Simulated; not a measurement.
Results of BLYP (plane waves, PAW) for SiF4 (I-43m, No. 217, 5 atoms in the cell).

Settings: plane-wave cutoff 520 eV, 10×10×10 k mesh, Fermi–Dirac smearing 0.01 eV, scalar-relativistic PAW data made under PBE.

Cell (relaxed at this level):

```yaml
crystal:
  lattice:
    - [-3.26958, 3.26958, 3.26958]
    - [3.26958, -3.26958, 3.26958]
    - [3.26958, 3.26958, -3.26958]
  atoms:
    - { symbol: Si, position: [0.00000, 0.00000, 0.00000] }
    - { symbol: F, position: [0.72096, 0.72096, 0.72096] }
    - { symbol: F, position: [0.00000, 0.00000, 0.27904] }
    - { symbol: F, position: [0.00000, 0.27904, 0.00000] }
    - { symbol: F, position: [0.27904, 0.00000, 0.00000] }
```

Task: Give the computed band gap and smallest direct gap on the k points sampled.

Result: 
- band gap = 8.03 eV (indirect)
- smallest direct gap on the k points sampled = 8.12 eV

Note: the relaxation could not lower the start's symmetry, so the cell can be a saddle point above a distorted one.

Static lattice: no zero-point or thermal effects.

The result took roughly 12 core-minutes.

The program is a code for electronic structure.
